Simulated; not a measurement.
A structure of anatase TiO2 (1 1 0) on cubic SrTiO3 (1 1 1) (film strained to the substrate, started from cuts of the bulks and a machine-learned relaxation; slabs Sr5Ti6O15 and O20Ti10, which can lie off the formulas) off equilibrium:

```
CELL_PARAMETERS angstrom
      5.56747     0.00000    -0.00766
      2.78373     4.82157    -0.06272
      2.51085     1.65404    28.13921
ATOMIC_POSITIONS crystal
  Sr 0.58859 0.66995 0.07798
  Ti 0.25594 0.35329 0.03585
  O  0.14111 0.15249 0.07640
  O  0.13084 0.66128 0.07506
  O  0.61282 0.18442 0.07113
  Sr 0.24020 0.32026 0.15602
  Ti 0.91163 0.99917 0.11059
  O  0.72855 0.82864 0.15150
  O  0.74879 0.32065 0.15424
  O  0.23549 0.80885 0.15902
  Sr 0.88837 0.96698 0.23341
  Ti 0.56228 0.64437 0.19375
  O  0.41654 0.44886 0.24018
  O  0.39453 0.96515 0.23633
  O  0.90474 0.48002 0.23403
  Sr 0.53248 0.61212 0.31173
  Ti 0.20900 0.28664 0.27512
  O  0.00583 0.11744 0.31367
  O  0.03621 0.59873 0.32162
  O  0.51785 0.08293 0.32315
  Sr 0.17428 0.26419 0.39445
  Ti 0.85109 0.93628 0.35674
  O  0.71421 0.74803 0.40976
  O  0.66860 0.27698 0.39644
  O  0.19346 0.79419 0.39651
  Ti 0.50307 0.59044 0.42981
  O  0.43694 0.52896 0.49260
  O  0.70402 0.27610 0.58507
  O  0.11680 0.44261 0.58149
  O  0.65658 0.93701 0.53611
  O  0.67865 0.74979 0.63438
  O  0.17751 0.22460 0.67934
  O  0.59489 0.39005 0.68069
  O  0.10845 0.90794 0.62976
  O  0.14969 0.70841 0.72683
  O  0.64645 0.18997 0.77533
  O  0.06798 0.35489 0.77557
  O  0.56494 0.87508 0.72877
  O  0.63201 0.67478 0.82320
  O  0.10380 0.17131 0.87308
  O  0.54751 0.31262 0.87231
  O  0.04880 0.84028 0.82255
  O  0.09677 0.66326 0.91836
  O  0.47021 0.17708 0.97855
  O  0.89069 0.55719 0.00517
  O  0.51874 0.81089 0.91938
  Ti 0.45334 0.30453 0.54520
  Ti 0.87988 0.83405 0.59064
  Ti 0.89858 0.31697 0.63610
  Ti 0.36706 0.80635 0.68314
  Ti 0.37257 0.28600 0.72932
  Ti 0.84668 0.77526 0.77626
  Ti 0.84868 0.25719 0.82154
  Ti 0.32253 0.75452 0.86846
  Ti 0.31197 0.25229 0.91225
  Ti 0.76730 0.81355 0.95613
```

All values below come from PBE (plane waves to 420 eV, PAW). Spin–orbit coupling is left out; the runs are not spin-polarised. Its k-point mesh 5×5×1, Fermi–Dirac width 0.05 eV.

Q: What forces act on the atoms (eV/Å, in the order given), and what is the pressure?

A: 
```tsv
atom	Fx	Fy	Fz
Sr1	0.060	-0.034	0.455
Ti2	-0.181	0.017	1.352
O3	0.174	0.101	-0.375
O4	-0.038	-0.205	-0.477
O5	-0.285	0.110	-0.442
Sr6	0.034	-0.012	-0.036
Ti7	-0.058	-0.045	0.616
O8	0.080	0.048	-0.197
O9	-0.010	-0.147	-0.164
O10	-0.043	0.009	-0.123
Sr11	-0.020	-0.003	-0.111
Ti12	0.004	0.020	0.078
O13	-0.078	-0.002	0.062
O14	-0.026	0.064	0.059
O15	0.048	-0.055	0.142
Sr16	-0.002	0.008	-0.132
Ti17	0.020	-0.019	-0.157
O18	-0.169	-0.095	0.249
O19	0.004	0.164	0.191
O20	0.148	-0.034	0.189
Sr21	0.022	0.027	-0.590
Ti22	-0.021	-0.095	-0.604
O23	-0.165	-0.114	0.134
O24	-0.005	0.234	0.330
O25	0.172	-0.068	0.278
Ti26	0.134	0.064	-0.726
O27	-0.330	-0.146	0.460
O28	-0.287	-0.332	-0.211
O29	-0.066	0.145	-0.159
O30	-0.048	0.333	0.215
O31	0.235	-0.105	-0.229
O32	0.010	-0.049	-0.028
O33	0.070	0.027	-0.090
O34	0.007	0.105	-0.206
O35	0.060	-0.070	0.015
O36	0.084	0.001	0.148
O37	-0.206	0.111	0.227
O38	0.155	0.032	0.121
O39	-0.178	-0.086	0.226
O40	-0.453	0.022	-0.080
O41	-0.059	0.212	0.037
O42	0.039	0.089	0.038
O43	0.027	-0.036	0.165
O44	0.278	-0.249	-0.425
O45	-0.058	0.038	-0.363
O46	-0.312	-0.007	-0.177
Ti47	0.518	-0.103	-0.148
Ti48	-0.029	0.166	0.489
Ti49	-0.034	-0.205	0.422
Ti50	-0.194	0.119	0.150
Ti51	-0.143	-0.020	-0.220
Ti52	0.054	-0.005	-0.340
Ti53	0.232	-0.126	-0.317
Ti54	0.537	0.569	-0.116
Ti55	0.055	-0.540	0.115
Ti56	0.238	0.171	0.280
```

Pressure: -0.29 GPa.
